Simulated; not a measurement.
## Ag on a Ta site (middle of the slab) in a 3x3 cell of the 1x1 (110) surface of bcc Ta

The numbers are results of PBE (plane waves to 420 eV, PAW), not measurements.

Model: 36-atom slab, 6.8 Å thick at the start (thin: gaps and levels are the slab's own), 4x4x1 mesh, Fermi-Dirac 0.1 eV, dipole correction, 9 atoms held, the rest relaxed; held to the start's symmetry, so lower structures may exist; no spin, no spin-orbit, no U.

| Item | Result |
|---|---|
| formation energy against fcc Ag, bcc Ta | 127 kJ/mol |
| work function of the top face | 4.76 eV |
| change of the work function | -0.005 eV |
| change of the step from the bottom to the top vacuum level, against the clean slab | -0.015 eV |
| energy released by relaxation | 0.100 eV |
| largest move of any atom (the Ag atom, along the normal) | 0.13 Å |
